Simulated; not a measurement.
A dielectric-response calculation of InSe (C2/m, 4 atoms in the cell) with the program.

Method: LDA (PW92), default PAW files made with PBE (plane waves).

```yaml
crystal:
  lattice:
    - [5.85553, -2.06492, 0.00000]
    - [5.85553, 2.06492, 0.00000]
    - [-1.73185, 0.00000, 4.79521]
  atoms:
    - { symbol: In, position: [0.11180, 0.11180, 0.95316] }
    - { symbol: In, position: [0.88820, 0.88820, 0.04684] }
    - { symbol: Se, position: [0.33907, 0.33907, 0.33104] }
    - { symbol: Se, position: [0.66093, 0.66093, 0.66896] }
```

Reference input (self-consistent single point, DFT, LDA (PW92), plane waves, default PAW files made with PBE): basis.ecutwfc = 420 eV; kpoints.mp_grid.grid = 6 6 4; hamiltonian.xc = lda; hamiltonian.pseudopotentials = {kind: paw} (the program's default PAW files); scf.occupations.method = fixed. This run's input differs from it in these lines:

Input:
```diff
@@ -11,3 +11,3 @@
 basis:
-  ecutwfc: 420.0
+  ecutwfc: 545.0
 kpoints:
@@ -19,6 +19,3 @@
   occupations: { method: fixed }
-output:
-  forces: true
-  eigenvalues: true
-  stress: true
+dielectric: {}
```

Output, abridged:

```
SCF iter   1: F=—  HF=-21682.586813 eV  |F-HF|=—  |Δ(HF+E_count)|=         —  Δρ=6.19e-3  dr2=3.13e-2  ethr=1.77e-3  ⟨swp⟩=5.0  Hψ=9703  notcnv=0  defer=281
all-band conjugate gradients solve this SCF's bands
preconditioner: auto → Resta (q_TF=auto, 2.431 Å⁻¹)
SCF iter   2: F=—  HF=-21682.576792 eV  |F-HF|=—  |Δ(HF+E_count)|=   1.00e-2  Δρ=2.69e-3  dr2=5.32e-3  ethr=5.40e-5  ⟨swp⟩=2.1  Hψ=4841  notcnv=0  defer=304
   [... lines left out ...]
SCF iter   6: F=—  HF=-21682.575308 eV  |F-HF|=—  |Δ(HF+E_count)|=   2.20e-5  Δρ=1.16e-5  dr2=2.54e-7  ethr=5.32e-9  ⟨swp⟩=2.0  Hψ=2930  notcnv=0  defer=129
SCF iter   7: F=—  HF=-21682.575308 eV  |F-HF|=—  |Δ(HF+E_count)|=   5.58e-8  Δρ=2.48e-6  dr2=1.09e-8  ethr=4.38e-10  ⟨swp⟩=2.0  Hψ=3063  notcnv=0  defer=129
SCF iter   8: F=—  HF=-21682.575308 eV  |F-HF|=—  |Δ(HF+E_count)|=   2.72e-9  Δρ=4.58e-7  dr2=2.93e-10  ethr=1.89e-11  ⟨swp⟩=2.9  Hψ=3947  notcnv=0  defer=129
SCF iter   9: F=-21682.575308 eV  HF=-21682.575308 eV  |F-HF|=2.18e-11  |Δ(HF+E_count)|=  1.46e-11  Δρ=1.69e-7  dr2=3.92e-11  ethr=1.00e-12  ⟨swp⟩=9.0  Hψ=10071  notcnv=0
SCF 1 converged in 9 iterations: F = -21682.575308 eV  dr2 = 3.92e-11
DFPT response loops at Γ: preconditioner auto → Resta (q_TF=auto, 2.431 Å⁻¹)  ε∞=7.8 (no band partly filled) …
── the response to a field inside a basis, on 10×10×8 k-points: an SCF that follows is theirs, and a resumed run solves both again ──
Crystal: 4 atoms, lattice volume = 115.960 Å³
Bands: 30, of which v1, the nominal top of the filled ones, is band 29 counted from 1 (28 counted from 0)
k-points: 220 of 800
Initial density: handed on by an earlier stage of this run
Initial wavefunctions: pseudopotential atomic-orbital guess (no wavefunctions were taken with the density)
Eigensolver: Dense (220 Hₖ)
   [... lines left out ...]
Free energy (F): -21682.575308 eV
Fermi energy:    6.643498 eV
   [... lines left out ...]
        -0.10488    0.00000   -1.68961
    site 3:
        -2.96178    0.00000   -0.06626
         0.00000   -2.75819    0.00000
        -0.10488    0.00000   -1.68961
  Z* charge neutrality: 3.897e-3 e pre-enforcement
  solved inside a basis spanned on kpoints, on 10×10×8 k-points, its susceptibility summed on 14×14×12 …
```

The first SCF converged in 9 iterations; with a second one on the denser mesh of the response, the run took 12 in all. 

Summary of the result:
- Free energy E − TS (on the zero of these files): -21682.5753 eV
- Top of the valence band (on the code's own zero): 6.64 eV
- Gap on the k-point mesh: 0.99 eV
- ε∞ with ions clamped, solved on 10×10×8 k-points with the susceptibility summed on 14×14×12; the program estimates an error of about 0.075 (xx, yy, zz): 14.4, 9.59, 8.03
- Born charges, solved on 10×10×8 k-points (mean of the diagonal, e): In 2.47, In 2.47, Se -2.47, Se -2.47

The starting cell comes from a database of computed structures (which also holds hypothetical and non-ambient phases and stackings), without a prior relaxation at this level. Its lattice was rescaled by up to half a per cent.

Cost on one core of a shared machine: roughly 8 min.
